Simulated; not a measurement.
Start from C in the diamond structure (space group Fd-3m, No. 227; a = 3.5716 Å). Axes: x, y, z lie along the cube axes.

Calculations: PBE, no spin-orbit coupling.

Before the change:

* **Band gap**: 4.13 eV

Modification: biaxial strain −2.00 %, plane normal [001], relaxed out of plane (Cartesian); in-plane vectors clamped, the third vector and the atoms free.

Question: Estimate the effect on the band gap.

Answer: The band gap falls by 0.25 eV (4.13 eV → 3.88 eV).

Question: Predict the new out-of-plane strain.

Answer: The out-of-plane strain comes out as +0.48 %.

Stability against distortions was not tested.
